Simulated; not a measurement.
Start of a relaxation of tetragonal HfO2 with two Lu and one O vacancy, 48 sites, prepared with a machine-learned potential:

```xyz
47
Lattice="7.2087 7.2087 0.0000 -7.2087 7.2087 0.0000 0.0000 0.0000 5.2641" Properties=species:S:1:pos:R:3 pbc="T T T"
Lu    -1.8022     5.2965     2.7195
Lu    -1.8022     9.1209     2.7195
Hf     1.7420     1.7887     2.6404
Hf     1.8624     5.4200     2.6404
Hf     1.8623     8.9974     2.6404
Hf    -5.4667     5.4200     2.6404
Hf     5.4066     5.4078     2.6088
Hf    -1.8022     1.8009     2.6088
Hf    -3.5838     3.6840     0.0315
Hf    -3.7337     7.2087    -0.1503
Hf    -0.0420     0.0000     0.0311
Hf    -0.0206     3.6840     0.0315
Hf     0.1293     7.2087    -0.1503
Hf    -0.0206    10.7335     0.0315
Hf     3.6250     3.5248     0.0315
Hf     3.6464     7.2087     0.0311
O     -1.8022     3.5067     1.5402
O     -5.4094     7.2087     1.5689
O      1.8022     3.6044     1.6476
O      1.8051     7.2087     1.5689
O      1.8022    10.8131     1.6476
O     -1.8022    10.9107     1.5402
O      5.4066     7.2087     1.5878
O     -1.8022     3.6681     4.2261
O     -1.8022     7.2087     4.2907
O     -5.5403     7.2087     4.1696
O      1.8022     3.6044     4.3235
O      1.9359     7.2087     4.1696
O      1.8022    10.8131     4.3235
O     -1.8022    10.7493     4.2261
O      5.4066     7.2087     4.2352
O     -3.4380     5.5257     1.0487
O     -3.4380     8.8917     1.0487
O      0.0427     1.8075     0.9777
O     -0.1664     5.5257     1.0487
O     -0.1664     8.8917     1.0487
O      0.0427    12.6100     0.9777
O      3.5617     5.4012     0.9777
O      3.5617     9.0162     0.9777
O     -3.7288     5.4392     3.7249
O     -3.7288     8.9783     3.7249
O     -0.0351     1.8609     3.6225
O      0.1244     5.4392     3.7249
O      0.1244     8.9782     3.7249
O     -0.0351    12.5565     3.6225
O      3.6395     5.3478     3.6225
O      3.6395     9.0696     3.6225
```

The numbers are results of PBE (plane waves to 420 eV, PAW), not measurements. No spin–orbit coupling. Its k-point mesh 2×2×4, Fermi–Dirac width 0.01 eV.

Held fixed: nothing of the cell; free forces relaxed under 0.03 eV/Å.

What does it relax into, and how much energy is released?

The energy falls by 0.148 eV, and the end has space group Cmm2, which the start had and the run cannot lower.

```xyz
47
Lattice="7.3525 7.1213 0.0000 -7.3525 7.1213 0.0000 0.0000 0.0000 5.2722" Properties=species:S:1:pos:R:3 pbc="T T T"
Lu    -1.8381     5.2503     2.7029
Lu    -1.8381     8.9924     2.7029
Hf     1.7298     1.7745     2.6722
Hf     1.9465     5.3468     2.6722
Hf     1.9465     8.8958     2.6722
Hf    -5.6227     5.3468     2.6722
Hf     5.5144     5.3243     2.6497
Hf    -1.8381     1.7971     2.6497
Hf    -3.6489     3.6433     0.0115
Hf    -3.8008     7.1213    -0.2030
Hf    -0.0444     0.0000     0.0451
Hf    -0.0273     3.6433     0.0115
Hf     0.1245     7.1213    -0.2030
Hf    -0.0273    10.5993     0.0115
Hf     3.7036     3.4780     0.0115
Hf     3.7207     7.1213     0.0451
O     -1.8381     3.4460     1.5101
O     -5.4980     7.1213     1.5729
O      1.8381     3.5607     1.6472
O      1.8217     7.1213     1.5729
O      1.8381    10.6820     1.6472
O     -1.8381    10.7967     1.5101
O      5.5144     7.1213     1.6189
O     -1.8381     3.6294     4.2240
O     -1.8381     7.1213     4.1979
O     -5.6638     7.1213     4.1872
O      1.8381     3.5607     4.3370
O      1.9875     7.1213     4.1872
O      1.8381    10.6820     4.3370
O     -1.8381    10.6132     4.2240
O      5.5144     7.1213     4.2805
O     -3.4454     5.4825     1.0063
O     -3.4454     8.7602     1.0063
O      0.0518     1.7856     1.0368
O     -0.2309     5.4825     1.0063
O     -0.2309     8.7602     1.0063
O      0.0518    12.4571     1.0368
O      3.6245     5.3357     1.0368
O      3.6245     8.9069     1.0368
O     -3.8208     5.3620     3.6897
O     -3.8208     8.8807     3.6897
O     -0.0527     1.8542     3.6795
O      0.1445     5.3620     3.6897
O      0.1445     8.8807     3.6897
O     -0.0527    12.3885     3.6795
O      3.7290     5.2671     3.6795
O      3.7290     8.9755     3.6795
```
